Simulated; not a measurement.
## Surface energy of the Y2C(0001) slab, the mean of its two faces: levels of theory

Consider the surface energy of the Y2C(0001) slab, the mean of its two faces. Reaction: 6 Y2C (R-3m) → cell A.

A: a slab of Y2C (R-3m) cut along (0001), 18 atoms, hexagonal cell of 3.61 Å (11.3 Å²), symmetry Cm within 0.02 Å, 33.2 Å thick under 16 Å of vacuum, in-plane vectors held at the crystal's; planes from bottom to top: (Y | C | Y) × 6, in six layers with no Y–C bonds between them (Y2C is an electride, and electrons in the gaps hold the layers together); all atoms within 0.5 Å of the crystal's sites, in a cell too small to show a reconstruction; spin state with PBE: net moment 0.4 μB a cell.

Method: PAW, neutral cells at 0 K with nuclei at rest, on structures from PBE. The program runs with its default PAW set. Other levels take these structures. The lattices are those relaxed with PBE, so at other levels the solids can be strained, which adds to the spread. A dispersion term (D3(BJ), or D4 for r2SCAN) was computed beside these levels and is taken off wherever the name lacks it. No search over spin orders was made beyond those shown. The state moves with the level: A has a net moment of 0.0 μB with LDA and 0.4 μB with PBE.

```tsv
Level	value (J/m²)
PBE	0.71
PBE+D3(BJ)	0.91
LDA	0.77
PBEsol	(withheld)
RPBE	0.66
```

**Question.** Some entries are withheld; supply them.

**Answer.** 
- PBEsol, value (J/m²): 0.75

The levels shown span 0.25 J/m², from RPBE (0.66) to PBE+D3(BJ) (0.91).
